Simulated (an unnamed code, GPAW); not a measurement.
## Code comparison for HfCo (Cmcm, 4 atoms in the cell)

Self-consistent single point.

```yaml
crystal:
  lattice:
    - [1.55926, -4.62831, 0.00000]
    - [1.55926, 4.62831, 0.00000]
    - [0.00000, 0.00000, 4.11730]
  atoms:
    - { symbol: Hf, position: [0.85948, 0.14052, 0.75000] }
    - { symbol: Hf, position: [0.14052, 0.85948, 0.25000] }
    - { symbol: Co, position: [0.58483, 0.41517, 0.75000], spin: 3.0 }
    - { symbol: Co, position: [0.41517, 0.58483, 0.25000], spin: 3.0 }
```
(The spins are starting values, not results.)

Shared settings, as the unnamed code writes them: kpoints.mp_grid.grid = 6 6 5; scf.occupations.method = fermi_dirac; scf.occupations.width = 0.1 eV. Potentials and cutoffs stand in the table.

| code | model | pressure (GPa) | largest force (eV/Å) | cutoff |
|---|---|---|---|---|
| GPAW | PBEsol, GPAW PAW datasets PBEsol (made by gpaw-setup) | 6.37 | 0.089 | 800 eV |
| unnamed code | PBEsol, PAW files made with PBE | 5.37 | 0.077 | default |

Size of the force on each atom (eV/Å): Sizes of forces hide their directions.

```csv
code,Hf1,Hf2,Co3,Co4
GPAW,0.089,0.089,0.041,0.041
unnamed code,0.077,0.077,0.043,0.043
```

On the unnamed code's run: spin-orbit coupling is off. The starting moments vanished: the run ended non-magnetic, as did GPAW's, which need not be the lowest state. The program warned that a starting moment was not kept.

The spread over the programs that give each value: pressure within 1.00 GPa; largest force within 0.012 eV/Å.

The unnamed code's pressure is given at a fixed set of plane waves, as the other plane-wave codes print theirs; with its correction for the finite basis it is 5.47 GPa.

On the base mesh (6 6 4) the same programs gave: the unnamed code pressure 5.42 GPa, largest force 0.012 eV/Å; GPAW pressure 6.41 GPa, largest force 0.019 eV/Å. The forces thus hang strongly on the k-mesh in both codes and are not converged here, though the codes agree on them far better at equal mesh.

The starting cell comes from a database of computed structures (which also holds hypothetical and non-ambient phases and stackings), without a prior relaxation at this level. Its lattice was rescaled by a random factor within 2.5 % of one.

Left out of this page: Elk (not drawn, or without a comparable value).

Keys are those of the unnamed code.
